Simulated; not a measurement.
Ge: thickness series

The parent structure is Ge in the diamond structure (space group Fd-3m, No. 227).

```yaml
crystal:
  lattice:
    - [0.00000, 2.83808, 2.83808]
    - [2.83808, 0.00000, 2.83808]
    - [2.83808, 2.83808, 0.00000]
  atoms:
    - { symbol: Ge, position: [0.50000, 0.50000, 0.50000] }
    - { symbol: Ge, position: [0.75000, 0.75000, 0.75000] }
```

Cartesian axes are those of the cell as printed.

Free-standing slabs (2 atom(s) a layer) normal to [110] with 15 Å of vacuum; in-plane cell held at bulk. The atoms were relaxed without spin polarisation from the bulk-cut positions and kept the symmetry of that start: the two atoms of each surface layer stay at equal height, so the surfaces can't buckle, which would lower their energy and change their bonds.

All numbers come from PBEsol/PAW, no SOC.

Notes on the quantities. excess energy per area of both faces: slab less bulk energy over the cell's area: twice a surface energy; uncertain by up to 0.10 J/m².

```csv
variant,excess energy per area of both faces,thickness between the outermost nuclei,shortest interatomic distance
base,–,–,2.458 Å
1 layer,–,–,2.359 Å
2 layers,2.04 J/m²,1.90 Å,[?]
3 layers,2.40 J/m²,3.93 Å,2.419 Å
4 layers,2.61 J/m²,6.05 Å,2.441 Å
5 layers,2.7 J/m²,8.03 Å,[?]
6 layers,2.8 J/m²,10.12 Å,2.439 Å
7 layers,2.8 J/m²,12.11 Å,[?]
```

Some entries are withheld; estimate them.


- 2 layers, shortest interatomic distance: 2.393 Å
- 5 layers, shortest interatomic distance: 2.429 Å
- 7 layers, shortest interatomic distance: 2.430 Å

Slab and bulk use different k-meshes, which limits the precision of the excess energy. Whether these cells are dynamically stable was not tested.
